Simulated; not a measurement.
# KF: response to strain

Consider KF in the rock salt structure (space group Fm-3m, No. 225).

```
CELL_PARAMETERS angstrom
      0.00000     2.65339     2.65339
      2.65339     0.00000     2.65339
      2.65339     2.65339     0.00000
ATOMIC_POSITIONS crystal
  K  0.00000 0.00000 0.00000
  F  0.50000 0.50000 0.50000
```

Cartesian axes are those of the cell as printed.

Strains are applied to the cell and any free atomic positions relax; under biaxial strain the out-of-plane vector relaxes too.

All numbers come from PBEsol/PAW, no spin-orbit coupling.

Notes on the quantities. energy relative to the base: free energy F.

```json
[
 {"biaxial strain, plane normal [001], relaxed out of plane (%)": "0", "energy relative to the base (meV/atom)": "0.0"},
 {"biaxial strain, plane normal [001], relaxed out of plane (%)": "0.5", "energy relative to the base (meV/atom)": "0.3"},
 {"biaxial strain, plane normal [001], relaxed out of plane (%)": "1", "energy relative to the base (meV/atom)": "0.9"},
 {"biaxial strain, plane normal [001], relaxed out of plane (%)": "1.5", "energy relative to the base (meV/atom)": "?"},
 {"biaxial strain, plane normal [001], relaxed out of plane (%)": "2", "energy relative to the base (meV/atom)": "3.4"},
 {"biaxial strain, plane normal [001], relaxed out of plane (%)": "2.5", "energy relative to the base (meV/atom)": "5.1"},
 {"biaxial strain, plane normal [001], relaxed out of plane (%)": "3", "energy relative to the base (meV/atom)": "7.2"}
]
```

Task: Fit ΔE = Aε² + Bε³ (ε in %) to the rows shown and predict the withheld row.

Result: Least squares on the printed values gives A = 0.942 and B = -0.048 meV/atom (largest residual 0.1 meV/atom); this predicts 2.0 meV/atom, and the run gives 2.0 meV/atom, in agreement.

Stability against distortions was not tested.
